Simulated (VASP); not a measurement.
NbN: energy against volume

NbN (rock salt, Fm-3m, 10.484 Å³/atom and stress up to 0.05 GPa in the relaxed cell, cube axes along x, y and z) under an equal strain ε along all three axes. PBEsol in VASP (plane waves, PAW), 600 eV, 18×18×18 Γ-centred mesh, Methfessel-Paxton smearing 0.10 eV; ions are relaxed, or left where forces stay under 0.02 eV/Å, within the symmetry of each cell.

Here V stands for volume and E for E less E0.

```csv
volume (Å³/atom),E less E0 (meV/atom),pressure (GPa)
9.8678,43.34,23.13
10.0196,24.17,16.72
10.1730,10.75,10.74
10.3279,2.77,5.16
10.4844,0.00,-0.05
10.6425,2.16,-4.90
10.8021,9.00,-9.43
10.9633,20.31,-13.63
11.1261,35.84,-17.51
11.4566,?,?
```

Fit E of the 9 rows that show it with the third-order Birch-Murnaghan form, a cubic in V^(-2/3). With u = V^(-2/3) - 0.209, the rows have u = 0.008363, 0.006162, 0.003994, 0.001859, -0.000245, -0.002317, -0.004358, -0.006369, -0.008351. Least squares gives E = 0.065 + 404.96·u + 565919·u² + 528054·u³. Residuals (row less fit): -0.001, -0.002, 0.006, -0.007, 0.000, 0.002, -0.005, 0.005, -0.002; standard error 0.005 (degrees of freedom: 5). Its minimum lies at u = -0.000358, so V0 = (0.208642)^(-3/2) = 10.49. There d²E/du² = 1131000 and d³E/du³ = 3168000, so B0 = (4/9) × 10.49^(-7/3) × 1131000 × 0.160218 = 334 GPa (the last factor turns the table's units into GPa), and B0' = 4 + (2/3) × 0.208642 × (3168000)/1131000 = 4.4. B0' rests on the cubic coefficient alone and has a standard error well under 0.1 from these residuals.

Q: What does the fit predict for E at V = 11.4566, and how far is the calculated value from it?

A: u = -0.012228, so E = 0.065 + 404.96 × (-0.012228) + 565919 × (-0.012228)² + 528054 × (-0.012228)³ = 78.766 meV/atom. The calculation gives 78.74 meV/atom, 0.026 meV/atom below the prediction (a tiny fraction of the range of E in the table). The row lies outside the fitted rows, so this is an extrapolation. The scatter of the fitted rows lies at the last printed digit.

In a metal these values are sensitive to mesh and smearing; energies are taken to zero smearing, stresses follow the free energy. The runs aren't spin-polarised. Other structures, which can take over under pressure, weren't tried. The same form fitted to the pressure column gives B0' = 4.4; series where the two differ by over 0.4 aren't shown. NbN is here the cubic δ form, which competes with hexagonal ones. For NbN, VASP warned that the highest band is occupied, so more bands are needed. Rows are the converged runs of the series near zero and its far end, less any whose ions stayed unrelaxed beside relaxed ones; series whose fitted rows scatter by over a few per cent of the range, as at a crossing or softening among them, aren't shown in this form.
